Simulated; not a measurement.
**Response to strain in Pt**

Consider Pt in the fcc (Cu type) structure (space group Fm-3m, No. 225; relaxed with 0.1 eV smearing).

```yaml
crystal:
  lattice:
    - [0.00000, 1.95989, 1.95989]
    - [1.95989, 0.00000, 1.95989]
    - [1.95989, 1.95989, 0.00000]
  atoms:
    - { symbol: Pt, position: [0.00000, 0.00000, 0.00000] }
```

Cartesian axes are those of the cell as printed.

Strains are applied to the cell and any free atomic positions relax; under biaxial strain the out-of-plane vector relaxes too.

The values are results of Kohn–Sham DFT with the PBEsol functional, run with PAW and 420 eV plane waves, without spin-orbit coupling, not measurements.

Candidates:
(a) biaxial strain +0.50 %, plane normal [001], relaxed out of plane
(b) biaxial strain −1.00 %, plane normal [001], relaxed out of plane
(c) biaxial strain −1.50 %, plane normal [001], relaxed out of plane
(d) biaxial strain −3.00 %, plane normal [001], relaxed out of plane

Notes on the quantities. energy relative to the base: free energy F.

### Question
Order them by energy relative to the base, lowest first.

### Answer
(a) biaxial strain +0.50 %, plane normal [001], relaxed out of plane (+0.6 meV/atom), (b) biaxial strain −1.00 %, plane normal [001], relaxed out of plane (+2.6 meV/atom), (c) biaxial strain −1.50 %, plane normal [001], relaxed out of plane (+6.1 meV/atom), (d) biaxial strain −3.00 %, plane normal [001], relaxed out of plane (+27 meV/atom)

Stability against distortions was not tested. The final runs are not spin-polarised.
